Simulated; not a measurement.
Consider PbO$_{2}$ in the rutile structure (space group P4_2/mnm, No. 136; a = 5.082 Å, c = 3.444 Å).

Structures relaxed with Kohn–Sham DFT with the PBE functional, run with PAW and 420 eV plane waves, without spin-orbit coupling.

Base:

Simulated powder pattern, Cu Kα, λ = 1.54184 Å (kinematic, ideal powder, no thermal factors, no anomalous dispersion; the 10 strongest lines at most, above 2 %, up to 2θ = 90°):

```tsv
2θ (°)	I/Imax (%)	hkl
24.78	100	(110)
31.38	94	(101)
35.33	30	(200)
47.96	73	(211)
50.82	17	(220)
57.34	19	(310)
59.54	19	(112)
60.96	21	(301)
72.46	18	(321)
83.27	14	(411)
```

After one change:

Simulated powder pattern, Cu Kα, λ = 1.54184 Å (kinematic, ideal powder, no thermal factors, no anomalous dispersion; the 10 strongest lines at most, above 2 %, up to 2θ = 90°):

| 2θ (°) | I/Imax (%) |
|---|---|
| 25.00 | 100 |
| 31.49 | 95 |
| 35.65 | 30 |
| 48.29 | 73 |
| 51.30 | 17 |
| 57.89 | 18 |
| 59.70 | 19 |
| 61.45 | 21 |
| 73.11 | 18 |
| 84.08 | 14 |

Which of these changes matches the shifts?
A) pressure 30 GPa
B) pressure 2.1 GPa
C) pressure −2 GPa
D) pressure 4.5 GPa

B, pressure 2.1 GPa. Its volume per atom is 14.55 Å³ against 14.82 Å³, and its space group is P4_2/mnm (No. 136).

Load acts through the strain it causes; cell and atoms are relaxed under it. Stability against distortions was not tested. Competing high-pressure phases were not computed. The final runs are not spin-polarised.
